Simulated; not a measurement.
A self-consistent single point of P₂O₅ (Pnma, 28 atoms in the cell) with the unnamed code.

Level of theory: r2SCAN, default PAW files made with PBE (plane waves; the unnamed code).

```
CELL_PARAMETERS angstrom
      9.36568     0.00000     0.00000
      0.00000     5.01262     0.00000
      0.00000     0.00000     7.28555
ATOMIC_POSITIONS crystal
  O  0.86280 0.25000 0.34530
  O  0.13720 0.75000 0.65470
  O  0.36280 0.25000 0.15470
  O  0.63720 0.75000 0.84530
  O  0.78090 0.25000 0.99650
  O  0.21910 0.75000 0.00350
  O  0.28090 0.25000 0.50350
  O  0.71910 0.75000 0.49650
  P  0.74110 0.25000 0.20820
  P  0.25890 0.75000 0.79180
  P  0.24110 0.25000 0.29180
  P  0.75890 0.75000 0.70820
  O  0.63780 0.99920 0.21670
  O  0.36220 0.49920 0.78330
  O  0.13780 0.50080 0.28330
  O  0.86220 0.00080 0.71670
  O  0.36220 0.00080 0.78330
  O  0.63780 0.50080 0.21670
  O  0.86220 0.49920 0.71670
  O  0.13780 0.99920 0.28330
  P  0.90110 0.25000 0.84330
  P  0.09890 0.75000 0.15670
  P  0.40110 0.25000 0.65670
  P  0.59890 0.75000 0.34330
  O  0.05300 0.25000 0.91100
  O  0.94700 0.75000 0.08900
  O  0.55300 0.25000 0.58900
  O  0.44700 0.75000 0.41100
```

Reference input (self-consistent single point, DFT, r2SCAN, plane waves, default PAW files made with PBE): basis.ecutwfc = 500 eV; kpoints.mp_grid.grid = 3 4 3; hamiltonian.xc = r2scan; hamiltonian.pseudopotentials = {kind: paw} (the program's default PAW files); scf.occupations.method = gaussian; scf.occupations.width = 0.1 eV. This run's input differs from it in these lines:

Unnamed-code input:
```diff
@@ -36,3 +36,3 @@
 basis:
-  ecutwfc: 500.0 eV
+  ecutwfc: 350.0 eV
 kpoints:
```

Output, abridged:

```
SCF iter   1: F=—  HF=-17448.943684 eV  |F-HF|=—  |Δ(HF+E_count)|=         —  Δρ=1.16e-2  dr2=3.74e-1  dr2_τ=2.62e0  ethr=1.77e-3  ⟨swp⟩=7.5  Hψ=6821  notcnv=0  defer=60
all-band conjugate gradients solve this SCF's bands
preconditioner: auto → Resta (q_TF=auto, 2.404 Å⁻¹)
SCF iter   2: F=—  HF=-17449.483247 eV  |F-HF|=—  |Δ(HF+E_count)|=   5.40e-1  Δρ=6.95e-3  dr2=9.18e-2  dr2_τ=1.21e-2  ethr=2.34e-4  ⟨swp⟩=2.0  Hψ=2440  notcnv=0  defer=272
   [... lines left out ...]
SCF iter   6: F=—  HF=-17449.464328 eV  |F-HF|=—  |Δ(HF+E_count)|=   3.85e-5  Δρ=3.99e-5  dr2=4.71e-6  dr2_τ=4.54e-7  ethr=3.50e-8  ⟨swp⟩=2.0  Hψ=1999  notcnv=0  defer=272
SCF iter   7: F=—  HF=-17449.464330 eV  |F-HF|=—  |Δ(HF+E_count)|=   1.66e-6  Δρ=2.33e-5  dr2=1.49e-6  dr2_τ=2.01e-7  ethr=2.95e-9  ⟨swp⟩=3.0  Hψ=2158  notcnv=0  defer=272
SCF iter   8: F=-17449.464330 eV  HF=-17449.464330 eV  |F-HF|=5.27e-9  |Δ(HF+E_count)|=   1.97e-7  Δρ=4.67e-6  dr2=5.87e-8  dr2_τ=1.26e-8  ethr=6.25e-11  ⟨swp⟩=14.8  Hψ=8930  notcnv=0
SCF 1 converged in 8 iterations: F = -17449.464330 eV  dr2 = 5.87e-8
Free energy (F): -17449.464330 eV
Internal energy: -17449.464330 eV  (E = F + TS)
E sigma→0 (E₀):  -17449.464330 eV
Fermi energy:    5.303542 eV
--- Forces (eV/Å), atoms counted from 1 ---
  atom   1  O     -3.03822209    -0.00000000    -2.58615390
  atom   2  O      3.03822209     0.00000000     2.58615390
  atom   3  O     -3.03822209     0.00000000     2.58615390
  atom   4  O      3.03822209    -0.00000000    -2.58615390
  atom   5  O     -0.18939272    -0.00000000    -0.20815502
   [... 19 lines left out ...]
  atom  25  O     -2.76678196    -0.00000000    -1.20835562
  atom  26  O      2.76678196     0.00000000     1.20835562
  atom  27  O     -2.76678196     0.00000000     1.20835562
  atom  28  O      2.76678196    -0.00000000    -1.20835562
--- Stress (GPa, compression-positive) ---
      -15.982109       0.000000       0.000000
        0.000000      -7.771486       0.000000
        0.000000       0.000000     -10.819291
  P = ⅓ Tr σ = -11.5243 GPa (-115.243 kbar)
  The stress holds the Pulay correction. Without it, at fixed plane waves, as pw.x and ABINIT print it: P = -17.7778 GPa
```

The run converged in 8 iterations. Against the reference run the free energy goes up by 55.9 meV/atom, the pressure goes from -11.42 to -11.52 GPa, the largest force moves little (4.048 to 4.045 eV/Å) and the gap on the mesh hardly changes (5.067 to 5.060 eV).

The starting cell comes from a database of published, mostly measured structures (it also holds non-ambient and calculated ones), without a prior relaxation at this level. Its lattice was rescaled by a random factor within 2.5 % of one. Forces in this geometry exceed 1 eV/Å. The unnamed code's pressure includes its estimate of the finite-basis (Pulay) stress. Without the estimate this run gives -17.78 GPa. The cutoff lies below the one recommended for these files.
